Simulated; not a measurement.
A 32-atom cell of Ga(P,As) started in the zinc blende structure, site fractions P 0.750, As 0.250, short-range order -0.06 in the first shell of the mixed sites (0 is random, a negative value favours unlike neighbours), space group P1 at the end. The mixed sublattice has 16 sites.

The mixing enthalpy is taken against the end members in the zinc blende type, relaxed in the same cell and mesh.

Method: PBE (plane waves to 420 eV, PAW). No spin–orbit coupling; PBE gaps are too small against experiment. Its k-point mesh 3×3×3, Fermi–Dirac width 0.01 eV.

```
cell     energy at zero smearing (eV)
-------  ----------------------------
GaP                        -72632.950
GaAs                      -138237.745
Ga4AsP3                    -89033.989
```

**Question.** Work out the mixing enthalpy per mixed site and the interaction parameter Ω of a regular solution.

**Answer.** With x = 4/16 of the second end member, ΔH = [-89033.989 − 12/16 × (-72632.950) − 4/16 × (-138237.745)] / 16 = 10 meV against the separate end members. Ω = ΔH / x(1 − x) = 53 meV, which puts the top of the miscibility gap of this model at Ω / 2k = 310 K.
